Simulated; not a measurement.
Functionals compared on SiH3 on the 1x1 (0001) surface of hexagonal WC (cut with top plane W), one in a 2x2 cell, started at the site 'bridge W-W (span 2.9 Å)', in the program (plane waves, PAW). The structure was relaxed with PBE; the other rows are single points on it, each with its references at the same level. Cutoff 420 eV (500 eV for r2SCAN).

Host crystal: hexagonal WC, a metal or without a clear band gap (PBE).

Set-up: 32 atoms, 8.4 Å thick at the start under the adsorbate (thin: gaps and levels are the slab's own); mesh 6x6x1; 0.1 eV smearing; dipole correction on; 12 atoms held, the rest relaxed; no symmetry held; no spin, no spin-orbit, no U, no dispersion correction. At the end it is bonded to 3 W. In PBE it is, or lies within 0.03 eV of, the lowest of the starts that converged. These notes are the PBE run's. Adsorption energies are against SiH4(g) − ½ H2(g). A negative adsorption energy means that the adsorbate is more stable on the surface than in its reference.

| functional | adsorption energy (eV) | work function of the top face (eV) | change of the work function (eV) | rough cost of the single point |
|---|---|---|---|---|
| PBE | -2.18 | 4.32 | -0.57 | – |
| RPBE | -1.78 | 4.25 | -0.52 | roughly 5 core-minutes |
| r2SCAN | [?] | [?] | [?] | about 10 core-minutes (a rough figure) |

Task: What belongs in the gaps?

Result: 
- r2SCAN, adsorption energy (eV): -2.33
- r2SCAN, work function of the top face (eV): 4.36
- r2SCAN, change of the work function (eV): -0.71

The program is a first-principles code.
